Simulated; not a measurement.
## AlN (P6_3mc): band-edge transport data

Here is the system:

```
CELL_PARAMETERS angstrom
      3.11376     0.00000     0.00000
     -1.55688     2.69659     0.00000
      0.00000     0.00000     4.98369
ATOMIC_POSITIONS crystal
  Al 0.66667 0.33333 0.49902
  Al 0.33333 0.66667 0.99902
  N  0.66667 0.33333 0.88098
  N  0.33333 0.66667 0.38098
```

Computed with r2SCAN, rigid bands (plane waves, PAW, scalar-relativistic). Condition of this run: functional r2SCAN on the same cell. Geometry: cell and atoms relaxed with PBEsol.

* **band gap**: 4.82 eV
* **electron conductivity mass (300 K, dilute)**: 0.32 (x), 0.32 (y), 0.31 (z) mₑ
* **hole conductivity mass (300 K, dilute)**: 3.6 (x), 3.6 (y), 0.41 (z) mₑ
* **effective density of states N_c (300 K)**: 4.4e18 cm⁻³
* **effective density of states N_v (300 K)**: 6.1e19 cm⁻³
* **density-of-states mass, electrons**: 0.31 mₑ
* **density-of-states mass, holes**: 1.81 mₑ
* **Seebeck coefficient, n-type 1e19 cm⁻³, 300 K**: -159 μV/K
* **Seebeck coefficient, p-type 1e19 cm⁻³, 300 K**: 372 μV/K
* **best p-type power factor at 300 K for τ = 10 fs (best axis; densities from 1e16 to 1e21 cm⁻³ tried, whether or not they can be reached)**: 16.2 μW/(cm·K²) at 1e20 cm⁻³

Rigid bands; masses and Seebeck coefficients take one relaxation time τ for all states and one kind of carrier; polarons and phonon drag are left out. Spin-orbit coupling is left out; where it splits the top of the valence band, N_v and the p-type Seebeck coefficient come out somewhat high without it. Geometry: cell and atoms relaxed with PBEsol.
